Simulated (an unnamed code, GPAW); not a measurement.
An unnamed-code input for a self-consistent single point of C₃N₄ (P-43m, 7 atoms in the cell) (DFT, PBEsol, plane waves, PAW files made with PBE):

Unnamed-code input:
```yaml
crystal:
  lattice:
    - [3.456760, 0.000000, 0.000000]
    - [0.000000, 3.456760, 0.000000]
    - [0.000000, 0.000000, 3.456760]
  atoms:
    - { symbol: C, position: [0.000000, 0.000000, 0.500000] }
    - { symbol: C, position: [0.500000, 0.000000, 0.000000] }
    - { symbol: C, position: [0.000000, 0.500000, 0.000000] }
    - { symbol: N, position: [0.245690, 0.245690, 0.754310] }
    - { symbol: N, position: [0.245690, 0.754310, 0.245690] }
    - { symbol: N, position: [0.754310, 0.754310, 0.754310] }
    - { symbol: N, position: [0.754310, 0.245690, 0.245690] }
kpoints:
  mp_grid: { grid: [10, 10, 10] }
hamiltonian:
  xc: pbesol
  pseudopotentials: { paw: { folder: ./paw }, kind: paw }
scf:
  occupations: { method: fixed }
output:
  forces: true
  eigenvalues: true
  stress: true
```

Task: Write the same calculation as an input for GPAW.

Result: This is the input that was run; spellings and numerical settings could be chosen otherwise.

```python
from ase import Atoms
from ase.units import GPa
from gpaw import GPAW, PW

atoms = Atoms(['C', 'C', 'C', 'N', 'N', 'N', 'N'],
              cell=[[3.456760, 0.000000, 0.000000],
                    [0.000000, 3.456760, 0.000000],
                    [0.000000, 0.000000, 3.456760]],
              scaled_positions=[[0.000000, 0.000000, 0.500000],
                                [0.500000, 0.000000, 0.000000],
                                [0.000000, 0.500000, 0.000000],
                                [0.245690, 0.245690, 0.754310],
                                [0.245690, 0.754310, 0.245690],
                                [0.754310, 0.754310, 0.754310],
                                [0.754310, 0.245690, 0.245690]],
              pbc=True)

calc = GPAW(mode=PW(950),
            xc='PBEsol',
            kpts={'size': (10, 10, 10), 'gamma': True},
            occupations={'name': 'fixed-uniform'},
            nbands=-8,
            convergence={'density': 1e-05, 'energy': 1e-05, 'bands': -6},
            symmetry={'symmorphic': False, 'tolerance': 0.0005},
            maxiter=120)

atoms.calc = calc

energy = atoms.get_potential_energy()
print('Energy (eV):', round(energy, 6))
forces = atoms.get_forces()
print('Forces (eV/Ang):')
print(forces.round(5))
stress = atoms.get_stress()
print('Stress (GPa, Voigt):', (stress / GPa).round(4))
```

Basis, cutoffs, solver keys and any potentials are the target program's own. This input uses DFT PBEsol, plane waves, GPAW PAW datasets PBEsol (made by gpaw-setup).

The starting cell comes from a database of computed structures (which also holds hypothetical and non-ambient phases and stackings), without a prior relaxation at this level.
